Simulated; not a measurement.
Take Cd in the hcp (Mg type) structure (space group P6_3/mmc, No. 194; a = 3.0294 Å, c = 5.7589 Å; relaxed with 0.1 eV smearing) as the base. Axes: x lies along a and z along c of the hexagonal cell.

Method: Kohn–Sham DFT with the PBE functional, run with PAW and 420 eV plane waves, no spin-orbit coupling.

For the base:

The pressure is 0.0 GPa and the volume per atom is 22.89 Å³.

Perturbation: tensile biaxial strain of 2.50 % in the plane normal to [001], as in epitaxy on a mismatched substrate; the out-of-plane cell vector and the atoms relax.

Problem. What does the calculation give for the pressure and volume per atom after the change?

Solution. The pressure (mean of the normal stresses, compression positive) goes from zero to -0.6 GPa; the volume per atom rises by 0.107 Å³ (22.89 Å³ → 22.99 Å³).

No phonon test of stability was made.
